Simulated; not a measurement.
Here is the system:

```yaml
crystal:
  lattice:
    - [3.44784, 0.00000, 0.00000]
    - [0.00000, 4.87598, 0.00000]
    - [0.00000, 0.00000, 16.72392]
  atoms:
    - { symbol: S, position: [0.75000, 0.46064, 0.44389] }
    - { symbol: Be, position: [0.25000, 0.28936, 0.48438] }
    - { symbol: S, position: [0.25000, 0.96064, 0.55611] }
    - { symbol: Be, position: [0.75000, 0.78936, 0.51562] }
```

No spin polarisation.

All numbers come from PBE (PAW; 420 eV plane waves; no SOC). Settings: 10×7×1 k-points, 0.05 eV Fermi–Dirac smearing. The cell is a slab with vacuum along z.

Problem. Predict the valence-band top at Γ (three highest levels, from the VBM).

Solution. 0.00, -0.49, -1.33 eV.

Problem. What gap character does the calculation give?

Solution. Indirect, Γ → Γ–X (92 % along).

Whether these cells are dynamically stable was not tested. The cell was made from BeS in the zinc blende structure (space group F-43m, No. 216) by this change: a free-standing slab of 2 layers (4 atoms, 2 a layer) is cut normal to [110], with 15 Å of vacuum and the in-plane cell held at bulk.
